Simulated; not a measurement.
**Response to strain in TiO2**

The parent structure is TiO₂ in the rutile structure (space group P4_2/mnm, No. 136; a = 4.643 Å, c = 2.964 Å).

Strains are applied to the cell and any free atomic positions relax.

All numbers come from PBE (plane waves to 420 eV, PAW, spin-orbit coupling left out).

Candidates:
(a) isotropic strain −2.40 %
(b) isotropic strain −1.20 %
(c) isotropic strain −1.80 %

Notes on the quantities. energy relative to the base: free energy F.

### Question
Order them by energy relative to the base, highest first.

### Answer
(a) isotropic strain −2.40 % (+40 meV/atom), (c) isotropic strain −1.80 % (+22 meV/atom), (b) isotropic strain −1.20 % (+9.6 meV/atom)

No phonon test of stability was made. All final runs are without spin polarisation.

The program is a quantum-chemistry and plane-wave code.
